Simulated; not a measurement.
Candidates (primitive cells; geometry: cell and atoms relaxed with PBEsol):
A. Na2S (Fm-3m), a = 4.5974 Å, b = 4.5974 Å, c = 4.5974 Å, α = 60.00°, β = 60.00°, γ = 60.00°
B. Rb₂S (Fm-3m), a = 5.426 Å, b = 5.426 Å, c = 5.426 Å, α = 60.00°, β = 60.00°, γ = 60.00°
C. C (P6_3/mmc, hexagonal diamond, not graphite), a = 2.4988 Å, b = 2.4988 Å, c = 4.1609 Å, α = 90.00°, β = 90.00°, γ = 120.00°
D. SiC (F-43m), a = 3.081 Å, b = 3.081 Å, c = 3.081 Å, α = 60.00°, β = 60.00°, γ = 60.00°
E. SiS$_{2}$ (I-42d), a = 5.8003 Å, b = 5.8003 Å, c = 5.8003 Å, α = 123.38°, β = 123.38°, γ = 84.24°

Q: Rank these by hole conductivity mass (lowest first), as r2SCAN, rigid bands run with an electronic-structure code gives it.

A: C (0.49 mₑ), D (0.66 mₑ), E (1.30 mₑ), A (2.9 mₑ), B (4.3 mₑ)

Masses are for dilute carriers at 300 K, harmonic means over directions unless an axis is named. Spin-orbit coupling is left out.

Formula and space group known from diffraction (Crystallography Open Database), not checked to be the room-temperature form: Na2S (Fm-3m), Rb2S (Fm-3m), SiS2 (I-42d).
